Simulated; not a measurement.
Cubic (zincblende) BN under load, which lowers its space group to R3m, r2SCAN, rigid bands. Condition of this run: uniaxial stress along [111] of 27 GPa (compression positive) (the target of the relaxation). Band gap 4.89 eV, N_c = 2.10e19 cm⁻³ and N_v = 1.82e19 cm⁻³ at 300 K, conductivity masses of 0.378 mₑ (electrons) and 0.614 mₑ (holes), both averaged over directions; the holes are much lighter along [111] than across it. Take k_BT = 0.02585 eV.

Q: What thermal injection velocity √(2k_BT/πm) limits a ballistic channel?

A: 8.75e6 cm/s for electrons and 6.87e6 cm/s for holes, a ratio of √(m_h/m_e) = 1.27, for dilute carriers.

Q: Find the intrinsic carrier density and the intrinsic Fermi level.

A: n_i = √(N_c N_v) exp(−E_g/2k_BT) = 1.95e19 × exp(−94.58) = 1.6e-22 cm⁻³. The level lies (k_BT/2) ln(N_v/N_c) = -2 meV from mid-gap (positive towards the conduction band). Each 0.1 eV added to the gap lowers n_i by a factor of 6.9.

Q: A film of it is 5 nm thick. Estimate the confinement energies in an infinite well.

A: ħ²π²/(2m t²) = 0.376 eV·nm²/(m/mₑ × t²) gives 39.8 meV for electrons and 24.5 meV for holes, so the gap would widen to about 4.95 eV. Finite barriers and nonparabolic bands lower this, and with several valleys or bands the heaviest mass along the normal sets the lowest level, not this average.

Rigid bands with the computed gap; masses take one relaxation time for all states. Spin-orbit coupling is left out. Geometry: cell and atoms relaxed with PBEsol.
